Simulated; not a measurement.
**Zr on the 1x1 (100) surface of rock-salt TiN (cut with top plane N + Ti), one in a 2x2 cell, started at the site 'top N'**

Host crystal: rock-salt TiN, a metal or without a clear band gap (PBE).

Level of theory: PBE (plane waves to 420 eV, PAW).

Model: 33-atom slab, 6.5 Å thick at the start under the adsorbate (thin: gaps and levels are the slab's own), 5x5x1 mesh, Fermi-Dirac 0.1 eV, dipole correction, 16 atoms held, the rest relaxed; start symmetry kept, larger cells not searched; spin-polarised, no spin-orbit, no U, no dispersion correction. At the end it is bonded to N + 4 Ti. In PBE it is, or lies within 0.03 eV of, the lowest of the starts that converged.

adsorption energy against an atom of hcp Zr: 260 kJ/mol
work function of the top face: 2.48 eV
change of the work function: -0.34 eV
change of the step from the bottom to the top vacuum level, against the clean slab: -0.41 eV
energy released by relaxation: 1.27 eV
height of the binding atom over the mean of the host atoms within 0.3 Å of the top one: 3.874 bohr
magnetic moment of the cell: 1.10 μB
nearest host atoms of the binding atom: N at 2.02 Å, Ti at 3.01 Å, Ti at 3.01 Å
largest move of a host atom: 0.14 Å
cost: roughly 22 core-minutes

A negative adsorption energy means that the adsorbate is more stable on the surface than in its reference.
